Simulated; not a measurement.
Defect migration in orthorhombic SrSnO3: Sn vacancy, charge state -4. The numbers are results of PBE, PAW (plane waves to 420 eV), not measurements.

Cell of 80 host sites held at the relaxed PBE lattice; one k-point at (0.250, 0.250, 0.250); Fermi-Dirac width 0.01 eV, spin-restricted; finite-size errors left in. Energies are static. The charge state is imposed; whether it is stable for some Fermi level was not computed. Forms of the defect that were not tried may lie lower.

Barriers: single points on a 2×2×2 k-point mesh shifted by half a step at the bands' geometries.

The step: a nearby Sn atom hops onto the vacant site; the atom moves 4.25 Å along (-0.52, 0.00, -0.52) of the unit cell; the moving atom starts with neighbours O at 1.97, O at 2.07, O at 2.10, O at 2.11, O at 2.12, O at 2.15 Å and ends with O at 1.97, O at 2.07, O at 2.10, O at 2.11, 2 O at 2.15 Å.

Problem. Estimate the migration barrier of this step that PBE, PAW returns for this input.

Solution. 5.00 eV, the same both ways. At the saddle the moving atom has neighbours O at 1.86, O at 1.98, O at 2.02, O at 2.08 Å. The saddle point's order was not checked.
